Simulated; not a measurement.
SrHfN₂ (R-3m, No. 166; start mp-9383) was calculated with PBE0 form with 10 % exact exchange (PAW).

Settings: plane-wave cutoff 460 eV, 8×8×8 k mesh, Fermi–Dirac smearing 0.01 eV, scalar-relativistic PAW data made under PBE.

Cell (relaxed with PBEsol):

```
HfSrN2
1.0
    1.65982     0.95830     5.86088
   -1.65982     0.95830     5.86088
    0.00000    -1.91660     5.86088
Sr Hf N
1 1 2
Direct
  0.00000   0.00000   0.00000
  0.50000   0.50000   0.50000
  0.23313   0.23313   0.23313
  0.76687   0.76687   0.76687
```

**Question.** Predict the band gap, smallest direct gap on the k points sampled and direct gap at Γ.

**Answer.** 
- band gap = 0.85 eV (on the SCF k mesh)
- smallest direct gap on the k points sampled = 1.45 eV
- direct gap at Γ = 3.14 eV

Note: cell and atoms aren't relaxed at this level (largest force 0.08 eV/Å, pressure 4.7 GPa).

Spin–orbit coupling is not included.

Computed values are for the static lattice.

A start named mp-… is a Materials Project structure, which can be a computed phase never made.

The program is a code for electronic structure.
